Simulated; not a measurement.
The parent structure is Mg₂Ge in the anti-fluorite structure (space group Fm-3m, No. 225).

```
CELL_PARAMETERS angstrom
      0.00000     3.21062     3.21062
      3.21062     0.00000     3.21062
      3.21062     3.21062     0.00000
ATOMIC_POSITIONS crystal
  Mg 0.25000 0.25000 0.25000
  Mg 0.75000 0.75000 0.75000
  Ge 0.00000 0.00000 0.00000
```

Cartesian axes are those of the cell as printed.

All numbers come from an electronic-structure code, PBE, PAW, cutoff 420 eV, without spin-orbit coupling.

Strains are applied to the cell and any free atomic positions relax; under biaxial strain the out-of-plane vector relaxes too.

One change was made to it. Results:

| quantity | base | after |
|---|---|---|
| energy relative to the base (free energy F) | 0 meV/atom | +0.4 meV/atom |
| shortest interatomic distance | 2.780 Å | 2.773 Å |

### Question
What was done to the base?
(A) biaxial strain −0.50 %, plane normal [001], relaxed out of plane
(B) biaxial strain −3.00 %, plane normal [001], relaxed out of plane
(C) biaxial strain −2.00 %, plane normal [001], relaxed out of plane
(D) biaxial strain +2.50 %, plane normal [001], relaxed out of plane

### Answer
A, biaxial strain −0.50 %, plane normal [001], relaxed out of plane. For comparison, the energy relative to the base in the other runs: biaxial strain +2.50 %, plane normal [001], relaxed out of plane gives +9.8 meV/atom; biaxial strain −3.00 %, plane normal [001], relaxed out of plane gives +16 meV/atom; biaxial strain −2.00 %, plane normal [001], relaxed out of plane gives +6.9 meV/atom.

A case with no gap was solved on a k-mesh chosen for an insulator, which is coarse for it. No phonon test of stability was made. The final runs are not spin-polarised.
